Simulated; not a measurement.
The reference is FeS₂ (space group Pa-3, No. 205; a = 5.403 Å; non-magnetic).

Computed with Kohn–Sham DFT with the r2SCAN functional, run with PAW and 500 eV plane waves, spin-orbit coupling left out.

Before the change:

| Quantity | Value |
|---|---|
| Largest site moment | 0.00 μB |
| Density | 5.05 g/cm³ |
| Shortest interatomic distance | 2.152 Å |

It is then changed as follows: full substitution Fe → Co; the structure is relaxed again.

Q: What does the calculation give for the largest site moment, density and shortest interatomic distance after the change?

A: The largest site moment goes from zero to 1.05 μB; the density decreases by 0.21 g/cm³ to 4.84 g/cm³; the shortest interatomic distance falls by 0.055 Å (2.152 Å → 2.097 Å).

Other magnetic orders, which the real material may have, were not ruled out. Whether these cells are dynamically stable was not tested. Seeded moments were not kept for the base. Spin-polarised in the final run: CoS2; the other runs are not.
